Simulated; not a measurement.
**Element substitutions in BaZrO3**

Start from BaZrO$_{3}$ (space group I4/mcm, No. 140; a = 5.897 Å, c = 8.380 Å; a tilted cell from a computed database; BaZrO3 at room temperature is the cubic perovskite).

Each row replaces one element on all its sites; cell and atoms are relaxed.

Method: PBEsol/PAW, without spin-orbit coupling.

```tsv
change	volume per atom	band gap
base	14.57 Å³	3.26 eV
O → N	15.95 Å³	zero
O → Se	___	___
O → S	24.15 Å³	0.95 eV
```

Problem. Some entries are withheld; estimate them.

Solution. 
- O → Se, volume per atom: 27.37 Å³
- O → Se, band gap: 0.53 eV

BaZrN3 was run spin-polarised and is ferromagnetic here, with its moments mainly on N (about 3 μB per formula unit); other magnetic orders of it were not ruled out. The other three cells were run without spin polarisation. Whether these cells are dynamically stable was not tested. As relaxed here, BaZrN3, BaZrSe3 and BaZrS3 are hypothetical phases, not in the database extracts checked. BaZrN3 (to Pm-3m) changed shape or symmetry markedly on relaxing and may have left the parent's structure type.
